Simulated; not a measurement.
The reference is YN in the rock salt structure (space group Fm-3m, No. 225; a = 4.856 Å). Axes: x, y, z lie along the cube axes.

The change: tensor shear ε_xz = −3.61 % (engineering shear γ = -0.0722), atoms relaxed at fixed cell.

Levels (PAW): PBEsol (420 eV, scalar-relativistic without spin-orbit coupling); r2SCAN (500 eV, no SOC).

The geometry is relaxed with PBEsol.

- PBEsol band gap: zero
- PBEsol gap character: absent
- PBEsol pressure: 0.0 GPa

Q: How does going to r2SCAN change the band gap, gap character and pressure?

A: The band gap changes from zero to 0.32 eV; the gap character changes from absent to indirect, Γ → X; the pressure goes from zero to 4.4 GPa.

Single points use the geometry relaxed with PBEsol. Their cutoffs differ, which shifts pressures a little. The mesh was chosen for an insulator and is coarse for the gapless case. The cells carry an imposed strain or load. Whether these cells are dynamically stable was not tested. The base started in Pnma and relaxed to Fm-3m at this level. The final runs are not spin-polarised. A zero or small gap of YN can be the functional's error rather than a property of the material. k-point labels follow each cell's own Brillouin zone.
